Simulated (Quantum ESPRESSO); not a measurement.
# Variants of one calculation on Sn3Pd (Cmce, 16 atoms in the cell)

```xyz
16
Lattice="8.6652 -3.2579 0.0000 8.6652 3.2579 0.0000 0.0000 0.0000 6.5222" Properties=species:S:1:pos:R:3 pbc="T T T"
Sn     8.6652    -2.2111     2.2049
Sn     8.6652     2.2111     4.3173
Sn     8.6652    -1.0468     5.4660
Sn     8.6652     1.0468     1.0562
Sn    11.5771    -1.1022     1.1124
Sn     5.7534     1.1022     5.4098
Sn     5.7534    -2.1558     4.3736
Sn    11.5771     2.1558     2.1487
Sn    11.5771     1.1022     5.4098
Sn     5.7534    -1.1022     1.1124
Sn     5.7534     2.1558     2.1487
Sn    11.5771    -2.1558     4.3736
Pd     1.4823     0.0000     0.0000
Pd    15.8482     0.0000     0.0000
Pd     7.1829     0.0000     3.2611
Pd    10.1475     0.0000     3.2611
```

Base run A: Quantum ESPRESSO with PBEsol, GBRV 1.5 ultrasoft (PBESOL) pseudopotentials, self-consistent single point.

Its settings: ecutwfc = 40 Ry; ecutrho = 320 Ry; occupations = smearing; smearing = gaussian; degauss = 0.0099958 Ry; potentials = {Sn: sn_pbesol_v1.4.uspp.F.UPF, Pd: pd_pbesol_v1.4.uspp.F.UPF}; K_POINTS = automatic 3 3 3 0 0 0; conv_thr = 1e-09 Ry; mixing_beta = 0.7.

The starting cell comes from a database of computed structures (which also holds hypothetical and non-ambient phases and stackings), without a prior relaxation at this level. Spin polarisation is off. The k-meshes are coarse for a metal and convergence with them isn't shown: run F's other mesh shifts the free energy far more than the smearing changes do, so the small smearing effects hold for this mesh only.

ΔF is the free energy per atom less that of run A. A dash stands where there is no value to compare (another energy zero or no entropy term, no result, no spin, no clean gap, or a mesh too coarse for one). Absolute energies have different zeros for different potentials, functionals, Hubbard and dispersion terms and are not compared across them.

Runs:
- B: vdw_corr: default → grimme-d3; dftd3_version: default → 3; dftd3_threebody: default → false [PBEsol-D3(0)]
- C: conv_thr: 1e-09 Ry → 7.3e-07 Ry
- D: smearing: gaussian → methfessel-paxton; degauss: 0.0099958 Ry → 0.02205 Ry
- E: pseudopotentials: {Sn: sn_pbesol_v1.4.uspp.F.UPF, Pd: pd_pbesol_v1.4.uspp.F.UPF} → {Sn: sn_lda_v1.4.uspp.F.UPF, Pd: pd_lda_v1.4.uspp.F.UPF} [LDA (PZ)]
- F: K_POINTS: automatic 3 3 3 0 0 0 → automatic 2 2 2 1 1 1
- G: nosym: default → true
- H: degauss: 0.0099958 Ry → 0.0073499 Ry
- I: mixing_beta: 0.7 → 0.2; mixing_mode: default → plain
- J: mixing_beta: 0.7 → 0.8

```
run  ΔF (meV/atom)  pressure (GPa)  largest force (eV/Å)  k-points
---  -------------  --------------  --------------------  --------
A             0.00           -2.28                 0.148         8
B                –           -4.37                 0.155         8
C             0.00           -2.28                 0.147         8
D              2.2           -2.28                 0.138         8
E                –           -4.43                 0.165         8
F             37.3           -1.86                 0.166         2
G             0.00           -2.28                 0.148        14
H             0.53           -2.30                 0.156         8
I             0.00           -2.28                 0.148         8
J             0.00           -2.28                 0.147         8
```

Run H against A: The free energy hardly moves (within 1 meV/atom), the pressure hardly changes (-2.28 to -2.30 GPa) and the largest force goes from 0.148 to 0.156 eV/Å.

Run D against A: The free energy goes up by 2.2 meV/atom, the pressure stays at -2.28 GPa and the largest force goes from 0.148 to 0.138 eV/Å.
